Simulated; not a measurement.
# Smallest direct gap on the k points sampled of cubic perovskite BaHfO3 at several levels of theory

No measured value is used here.

| level (code) | value (eV) |
|---|---|
| LDA+SOC | 3.44 |
| BLYP | 3.86 |
| PBE+SOC | ? |
| PBEsol+SOC | 3.50 |
| RPBE | 3.85 |
| r²SCAN+SOC | ? |
| B3LYP (VWN-RPA form) | ? |
| dielectric-dependent PBE hybrid | 5.75 |
| HSE06+SOC | ? |
| PBE0 | 6.09 |
| r²SCAN0 | 6.49 |
| Hartree–Fock | 13.97 |

Problem. Fill in the missing entries.

Solution. 
- PBE+SOC, value (eV): 3.61
- r²SCAN+SOC, value (eV): 4.16
- B3LYP (VWN-RPA form), value (eV): 5.70
- HSE06+SOC, value (eV): 5.18

At these levels the smallest gap is indirect and lower: BLYP 3.76, RPBE 3.75, B3LYP (VWN-RPA form) 5.56, dielectric-dependent PBE hybrid 5.60, HSE06+SOC 5.11, PBE0 5.94, r²SCAN0 6.33, Hartree–Fock 13.73 eV. Computed values are for a static lattice. Levels without +SOC have no spin–orbit coupling; where heavier elements are present it shifts gaps, mostly down, and can invert bands.  The dielectric-dependent PBE hybrid took an exact-exchange fraction of 0.214 (1/ε∞ as computed). Values are at the measured cell. Cutoffs and k meshes differ between the levels. The program's density-functional and Hartree–Fock values are scalar-relativistic unless marked +SOC, with PAW data made under PBE.
